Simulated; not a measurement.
```yaml
crystal:
  lattice:
    - [4.38280, 0.00000, 0.00000]
    - [-2.19140, 3.79562, 0.00000]
    - [0.00000, 0.00000, 41.72944]
  atoms:
    - { symbol: Zn, position: [0.33333, 0.66667, 0.99658] }
    - { symbol: Se, position: [0.33333, 0.66667, 0.05634] }
    - { symbol: Zn, position: [0.66667, 0.33333, 0.07270] }
    - { symbol: Se, position: [0.66667, 0.33333, 0.13251] }
    - { symbol: Zn, position: [0.33333, 0.66667, 0.14873] }
    - { symbol: Se, position: [0.33333, 0.66667, 0.20843] }
    - { symbol: Cd, position: [0.66667, 0.33333, 0.22983] }
    - { symbol: Se, position: [0.66667, 0.33333, 0.29415] }
    - { symbol: Cd, position: [0.33333, 0.66667, 0.31564] }
    - { symbol: Se, position: [0.33333, 0.66667, 0.37991] }
    - { symbol: Cd, position: [0.66667, 0.33333, 0.40135] }
    - { symbol: Se, position: [0.66667, 0.33333, 0.46561] }
    - { symbol: Cd, position: [0.33333, 0.66667, 0.48704] }
    - { symbol: Se, position: [0.33333, 0.66667, 0.55129] }
    - { symbol: Cd, position: [0.66667, 0.33333, 0.57272] }
    - { symbol: Se, position: [0.66667, 0.33333, 0.63697] }
    - { symbol: Cd, position: [0.33333, 0.66667, 0.65840] }
    - { symbol: Se, position: [0.33333, 0.66667, 0.72265] }
    - { symbol: Cd, position: [0.66667, 0.33333, 0.74409] }
    - { symbol: Se, position: [0.66667, 0.33333, 0.80835] }
    - { symbol: Cd, position: [0.33333, 0.66667, 0.82980] }
    - { symbol: Se, position: [0.33333, 0.66667, 0.89407] }
    - { symbol: Cd, position: [0.66667, 0.33333, 0.91568] }
    - { symbol: Se, position: [0.66667, 0.33333, 0.98014] }
```

All values below come from PBE (plane waves to 420 eV, PAW). Scalar-relativistic, without spin–orbit coupling; PBE gaps are too small against experiment. Its k-point mesh 6×6×1, Fermi–Dirac width 0.01 eV.

### Question
This cell holds two materials in layers. Name them, and give its gap.

### Answer
A (0001) superlattice of 3 layers of ZnSe and 9 of CdSe (both in the wurtzite type), in-plane lattice that of CdSe; the cell holds Zn3Se12Cd9 (ZnSe held in this type, which need not be the stable form).
The strain of bulk ZnSe held on this lattice, in plane and along the normal is +8.28 %, then -4.21 % and the PBE gap of the superlattice over the mesh and listed points off it is 0.52 eV.
